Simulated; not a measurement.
Structures of equal composition on the (111) surface of fcc Pt: a pseudomorphic layer of Ru in the host's stacking; a pseudomorphic layer of Ru in the other hollow. The slabs share one bottom face, and each structure is named by its start. These are constructed structures in small cells; real faces may alloy, dewet or reconstruct in larger ones, and not all known structures of the face are among them. Slabs of six Pt planes under the Ru layer, Fermi-Dirac smearing of 0.1 eV. Bottom of the slabs: a bare face, its two planes held. Relaxed from the named starts with such symmetry as they have, on meshes of like density; energies extrapolated to zero smearing; no spin-orbit coupling, no U. Spin-polarised runs, if any, are marked in brackets, and their order is one that fits the cell; the others ran without spin.

These are PBE (plane waves to 420 eV, PAW) values and carry that method's errors.

Q: Order them by energy per 1x1 cell (lowest first) at the level PBE.

A: a pseudomorphic layer of Ru in the host's stacking (0.000 eV), a pseudomorphic layer of Ru in the other hollow (0.110 eV)
